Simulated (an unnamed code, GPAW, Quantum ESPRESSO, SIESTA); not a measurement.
CsTlF₃ (R3m, 5 atoms in the cell) computed with different codes at matched settings

Self-consistent single point.

```
CsTlF3
1.0
    3.38694     1.95545     2.76513
   -3.38694     1.95545     2.76513
    0.00000    -3.91091     2.76513
Cs Tl F
1 1 3
Direct
  0.04723   0.04723   0.04723
  0.54689   0.54689   0.54689
  0.54650   0.54650   0.04688
  0.04688   0.54650   0.54650
  0.54650   0.04688   0.54650
```

All programs got the same cell, k-point mesh and kind of occupations (in the unnamed code's words: kpoints.mp_grid.grid = 6 6 6; scf.occupations.method = gaussian; scf.occupations.width = 0.0147 Ry); potentials, basis and cutoffs are each program's usual ones.

| code | model | pressure (GPa) | largest force (eV/Å) | k-points | cutoff |
|---|---|---|---|---|---|
| GPAW | LDA (Perdew-Wang 92), GPAW PAW datasets LDA (gpaw-data 1.0.1) | – | 0.002 | 32 | 950 eV |
| Quantum ESPRESSO | LDA (PZ), GBRV 1.5 ultrasoft (LDA) pseudopotentials | -5.67 | 0.002 | 32 | 40 Ry |
| SIESTA | LDA PW92, numerical atomic orbitals DZP, PseudoDojo LDA standard norm-conserving potentials (rewritten from UPF to PSML) | -4.59 | 0.005 | 132 | grid 400 Ry |
| unnamed code | LDA (PW92), PAW files made with PBE | -5.28 | 0.002 | 32 | default |

A dash marks a value that a program does not give, or that is left out as unsure.

The spread over the programs that give each value: pressure within 1.08 GPa; largest force within 0.003 eV/Å.

The starting cell comes from a database of computed structures (which also holds hypothetical and non-ambient phases and stackings), without a prior relaxation at this level. On the unnamed code's run: Spin-orbit coupling is off. With one Tl in the cell, all Tl atoms are alike (formally Tl²⁺), so the ordering into Tl⁺ and Tl³⁺ known for this compound cannot form. In the base run, with a pressure of about -5 GPa the cell is away from its equilibrium volume at this level.

### Question
Why do the programs differ, and what cannot be compared?

### Answer
Differences of this kind can come from the potentials, where these differ, and from what each basis and cutoff leave unconverged. The zero of total energies and Fermi levels follows the potentials and each program's conventions, so they are not compared here. SIESTA uses small atom-centred bases, whose incompleteness enters pressures, forces and empty levels differently from a plane-wave cutoff. The unnamed code's pressure is given at a fixed set of plane waves, as the other plane-wave codes print theirs; with its correction for the finite basis it is -4.98 GPa (the shift of 0.3 GPa shows how far the cutoff is from converged). The pressure of GPAW is left out: its cutoff lies under the one at which its stress was checked. The same LDA comes in different parametrisations, which differ slightly. The programs reduce the same mesh by symmetry to different extents, which changes the work and not the result.

Left out of this page: ABINIT (failed or unconverged); CP2K and Elk (unsound by tests on forces, stress, charge or solver warnings); FLEUR (not drawn, or without a comparable value).

The unnamed code is an electronic-structure program.

Keys are those of the unnamed code.
